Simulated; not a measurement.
Band offset of ZnS/ZnSe (110) on ZnS by the potential line-up, from a (110) superlattice of 7 layers of ZnS and 7 of ZnSe (both in the zinc blende type), in-plane lattice that of ZnS; the cell holds Zn14S7Se7. Offsets are the edge of ZnSe less that of ZnS.

Methods: PBE (plane waves to 420 eV, PAW); r2SCAN (plane waves to 500 eV, PAW); HSE06 (plane waves to 420 eV, PAW). Geometries and values that name no level are of the first. No spin–orbit coupling; PBE gaps are too small against experiment. Its k-point mesh 6×5×1, Fermi–Dirac width 0.01 eV. HSE06 ran on meshes of its own (5×3×1, 5×4×5); its edges and gaps are taken over the mesh and over extra points off it, mostly where PBE has its edges.

```tsv
quantity (eV)	ZnS	ZnSe
valence edge over the bulk's mean potential (HSE06)	1.463	1.501
conduction edge over the same (HSE06)	4.689	3.661
```

In the superlattice the mean electrostatic potential energy in ZnSe lies +0.880 eV against that in ZnS (PBE).

### Question
Work out the offsets and the type of alignment.

### Answer
Valence: 1.501 − (1.463) + (+0.880) = +0.92 eV. Conduction: 3.661 − (4.689) + (+0.880) = -0.15 eV. The junction is type I (straddling).
